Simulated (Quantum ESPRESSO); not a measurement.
A working Quantum ESPRESSO input for BaSrMg6 (Amm2, 8 atoms in the cell) (DFT, PBEsol, plane waves, GBRV 1.5 ultrasoft (PBESOL) pseudopotentials):

```fortran
&control
    calculation = 'scf',
    outdir = './out',
    pseudo_dir = './',
    tprnfor = .true.,
    tstress = .true.,
/
&system
    ibrav = 0,
    nat = 8,
    ntyp = 3,
    ecutwfc = 40,
    ecutrho = 200,
    occupations = 'smearing',
    smearing = 'gauss',
    degauss = 0.019992,
/
&electrons
    conv_thr = 1e-10,
/
ATOMIC_SPECIES
Ba   137.3270  ba_pbesol_v1.uspp.F.UPF
Sr    87.6200  sr_pbesol_v1.uspp.F.UPF
Mg    24.3050  mg_pbesol_v1.4.uspp.F.UPF
CELL_PARAMETERS angstrom
   5.651003000     0.000000000     0.000000000
   0.000000000     3.705948000     6.335570000
   0.000000000    -3.705948000     6.335570000
ATOMIC_POSITIONS crystal
Ba    0.500000000    0.655290000    0.655290000
Sr    0.000000000    0.845990000    0.845990000
Mg    0.000000000    0.316910000    0.853630000
Mg    0.000000000    0.853630000    0.316910000
Mg    0.000000000    0.335990000    0.335990000
Mg    0.500000000    0.173290000    0.657450000
Mg    0.500000000    0.657450000    0.173290000
Mg    0.500000000    0.161450000    0.161450000
K_POINTS automatic
3 3 3  0 0 0
```

The run converged in 12 iterations: free energy E − TS -12120.8065 eV; Fermi level (on the code's own zero) 4.93 eV; pressure -2.08 GPa; largest force (vector length) 0.083 eV/Å. Each of these slips is then made, one at a time:

(1)
```diff
-    nat = 8,
+    nat = 9,
+Mg   -0.086374000    0.299966000    0.862326000
```

(2)
```diff
-    nat = 8,
+    nat = 9,
```

**Question.** What happens in each case?

**Answer.** 
(1) An extra Mg atom entered almost on top of the first Mg in the list, though not at the same coordinates. The run converged in 16 iterations without an error; against the sound input the pressure goes from -2.08 to 295.0 GPa and the largest force goes from 0.083 to 2989 eV/Å.

(2) An atom count that does not match the list of atoms. The program stopped before any SCF iteration.
```
Error in routine read_cards (9):
wrong number of columns in ATOMIC_POSITIONS
```

The starting cell comes from a database of computed structures (which also holds hypothetical and non-ambient phases and stackings), without a prior relaxation at this level. Its lattice was rescaled by a random factor within 2.5 % of one. Without a gap this mesh is coarse (it stands for a supercell whose shortest vector is 17 Å).

Left out of this page: 4 runs of the series outside the window shown, repeating another row's setting, or not comparable; 1 run of the series stopped by limits of time or memory.
